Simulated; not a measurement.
Subject: the formation energy of N_i in Ti (hcp, P6₃/mmc). Reaction: 15 Ti (hcp) + TiN (rock salt) → cell A.

Cell A: a supercell of 16 sites of Ti (hcp, P6₃/mmc) with N off the lattice sites (6 Ti at 2.06 Å); spin state with PBE: run without spin, k-point mesh 9×9×5.
```
Ti16N
1.0
    5.87916     0.00000     0.00000
   -2.93958     5.09150     0.00000
    0.00000     0.00000     9.30730
Ti N
16 1
Direct
  0.00252   0.00126   0.99721
  0.16792   0.33208   0.25279
  0.99912   0.99956   0.50139
  0.16623   0.33377   0.74861
  0.00000   0.50000   0.99140
  0.16792   0.83585   0.25279
  0.00000   0.50000   0.49840
  0.16623   0.83246   0.74861
  0.49874   0.00126   0.99721
  0.66415   0.33208   0.25279
  0.50044   0.99956   0.50139
  0.66754   0.33377   0.74861
  0.49874   0.49748   0.99721
  0.66667   0.83333   0.25860
  0.50044   0.50088   0.50139
  0.66667   0.83333   0.75160
  0.33333   0.16667   0.12500
```

Reference: Ti (hcp, P6₃/mmc), 16 atoms in the cell, a perfect crystal on lattice vectors that match the other cells'; spin state with PBE: run without spin, k-point mesh 9×9×5 on the run's own vectors.

Reference: TiN (rock salt, Fm-3m), 2 atoms in the cell; metallic (partly filled levels) with PBE; spin state with PBE: run without spin, k-point mesh 14×14×14 on the run's own vectors. Conventional cell: a = b = c = 4.2469 Å, α = β = γ = 90.00°.

Computed with an electronic-structure code (plane waves, PAW), its PAW set soft_1, cutoff 420 eV, 500 eV for r2SCAN. The structures are at rest with PBE, within the held lattices; other levels are single points on them. Neutral cells; Fermi-Dirac smearing of at most 0.10 eV in the solids, energies taken to zero width. The lattices are those relaxed with PBE, so at other levels the solids can be strained, which adds to the spread. A dispersion term (D3(BJ), or D4 for r2SCAN) was computed beside these levels and is taken off wherever the name lacks it. No zero-point or thermal terms. The structures are the rest points that the relaxations reached, not proven lowest. Values are for these cell sizes. The cell is small for its defects, so this is an ordered compound on the host's lattice rather than an isolated defect. Cell A has symmetry P-3m1 and got no random move, so less symmetric positions, which may lie lower, weren't tried.

**Question.** Predict the value from r2SCAN.

**Answer.** -0.43 eV, for 15 Ti (hcp) + TiN (rock salt) → cell A.

**Question.** How does the value move with the functional?

**Answer.** 
| Functional | value (eV) | less r2SCAN |
|---|---|---|
| PBE | -0.37 | 0.06 |

The levels span 0.06 eV, from r2SCAN (-0.43) to PBE (-0.37).

The program is a first-principles code.
